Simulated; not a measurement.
We look at the formation energy of FePt (P4/mmm) from the elements. Reaction: Pt (fcc) + Fe (bcc) → FePt (P4/mmm). The sign is products less reactants. The value is per atom of the solid.

FePt (P4/mmm), 2 atoms in the cell; spin state with PBE: net moment 3.3 μB a cell, k-point mesh 18×18×14 on the run's own vectors.
```xyz
2
Lattice="2.7307 0.0000 0.0000 0.0000 2.7307 0.0000 0.0000 0.0000 3.7635" Properties=species:S:1:pos:R:3 pbc="T T T"
Fe     0.0000     0.0000     0.0000
Pt     1.3653     1.3653     1.8818
```

Pt (fcc, Fm-3m), 1 atom in the cell, k-point mesh 26×26×26 on the run's own vectors. Conventional cell: a = b = c = 3.9720 Å, α = β = γ = 90.00°.

Fe (bcc, Im-3m), 1 atom in the cell; spin state with PBE: net moment 2.2 μB a cell, k-point mesh 30×30×30 on the run's own vectors. Conventional cell: a = 2.8316 Å, b = 2.8316 Å, c = 2.8316 Å, α = 90.00°, β = 90.00°, γ = 90.00°.

All numbers come from an electronic-structure code, plane waves with PAW, its PAW set soft_1, cutoff 420 eV. The structures are at rest with PBE. Neutral cells; Fermi-Dirac smearing of at most 0.10 eV in the solids, energies taken to zero width. A dispersion term (D3(BJ), or D4 for r2SCAN) was computed beside these levels and is taken off wherever the name lacks it. Space groups of crystals are read within 0.01 Å. Static lattices, no vibrational contributions. Spin-orbit coupling is left out. Spin states are those reached from the starting moments, not proven ground states. Where moments are parallel, another order may lie lower.

Problem. Predict the value from PBE.

Solution. -0.23 eV/atom, for Pt (fcc) + Fe (bcc) → FePt (P4/mmm).
